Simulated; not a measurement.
The parent structure is Ti in the hcp (Mg type) structure (space group P6_3/mmc, No. 194).

```
CELL_PARAMETERS angstrom
      2.93914     0.00000     0.00000
     -1.46957     2.54537     0.00000
      0.00000     0.00000     4.65010
ATOMIC_POSITIONS crystal
  Ti 0.33333 0.66667 0.75000
  Ti 0.66667 0.33333 0.25000
```

Calculations: PBE (PAW, scalar-relativistic without spin-orbit coupling).

One change was made to it. Results:

The density drops by 0.04 g/cm³, from 4.57 g/cm³ to 4.53 g/cm³; the c/a ratio remains 1.582; the band gap is still zero.

### Question
Name the change that was made.
A) −1 GPa
B) 100 GPa
C) 7 GPa
D) 30 GPa

### Answer
A, −1 GPa. For comparison, the density in the other runs: 100 GPa gives 7.15 g/cm³; 7 GPa gives 4.84 g/cm³; 30 GPa gives 5.54 g/cm³.

No symmetry-breaking start was tried, so stability is untested. The cell may lie outside the range where this phase exists. No spin polarisation where no moments were seeded.
